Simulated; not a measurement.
Take PbS (space group Cmcm, No. 63; a = 4.1113 Å, b = 11.6263 Å, c = 4.2692 Å; a cell from a computed database, its experimental status unchecked; a molecular crystal) as the base.

All numbers come from PBE-D3(BJ) (PAW, spin-orbit coupling left out), earlier PAW set.

For the base:

| Item | Value |
|---|---|
| Pressure | 0.00 GPa |
| Smallest direct gap | 1.09 eV |
| Band gap | 1.06 eV |
| Gap character | indirect, k = (0.444, -0.444, 3/8) in the run's primitive reciprocal basis → Σ₀–Γ (27 % along) |

Perturbation: the cell is scaled by 1.0540 in all directions, atoms relaxed at fixed cell.

Q: Estimate the effect on the pressure.

A: The pressure (mean of the normal stresses, compression positive) goes from zero to -2.17 GPa.

Q: What happens to the smallest direct gap?

A: The smallest direct gap goes up by 0.30 eV, from 1.09 eV to 1.39 eV.

Q: How does this affect the largest internal atomic displacement?

A: The largest internal atomic displacement is 0.118 Å.

Q: Estimate the effect on the band gap.

A: The band gap grows by 0.27 eV to 1.33 eV.

Q: What happens to the gap character?

A: The gap character goes from indirect, k = (0.444, -0.444, 3/8) in the run's primitive reciprocal basis → Σ₀–Γ (27 % along) to indirect, T–Y (25 % along) → k = (0.222, 0.222, 0) in the run's primitive reciprocal basis.

With Pb present, leaving out spin-orbit coupling can change the band edges. The cells carry an imposed strain or load. No phonon test of stability was made. The D3 term's C6 switches between coordination references near this geometry, which can add small steps to energies. This is not the structure that PbS has at room temperature and ambient pressure.
